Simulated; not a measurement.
**ZnCu2SnS4 with two functionals, biaxial strain +1.23 %, plane normal [001], relaxed out of plane**

Consider ZnCu2SnS4 (space group I-4, No. 82; a = 5.468 Å, c = 10.935 Å). Axes: x, y, z lie along a, b, c of the conventional cell.

(Cell as relaxed with PBE.)

Levels (PAW): PBE (420 eV, no spin-orbit coupling); r2SCAN (500 eV, no spin-orbit coupling).

Each level relaxes its own structure.

| base | PBE | r2SCAN |
|---|---|---|
| volume per atom | 20.44 Å³ | 19.83 Å³ |
| lattice parameter a | 5.468 Å | 5.414 Å |
| band gap | zero | 0.47 eV |

Perturbation: tensile biaxial strain of 1.23 % in the plane normal to [001], as in epitaxy on a mismatched substrate; the out-of-plane cell vector and the atoms relax.

```tsv
quantity	PBE	r2SCAN
energy relative to the base (free energy F)	+1.5 meV/atom	+1.6 meV/atom
band gap	zero	0.42 eV
volume per atom	20.63 Å³	20.01 Å³
```

They disagree on the band gap; PBE's volume per atom lies 0.62 Å³ above r2SCAN's (3.1 %). Neither level is exact; r2SCAN is the comparison here, not a measurement.

Whether these cells are dynamically stable was not tested. All final runs are without spin polarisation. Gaps under 0.05 eV, about the width of the smearing, are given as zero. A zero or small gap of ZnCu2SnS4 can be the functional's error rather than a property of the material.
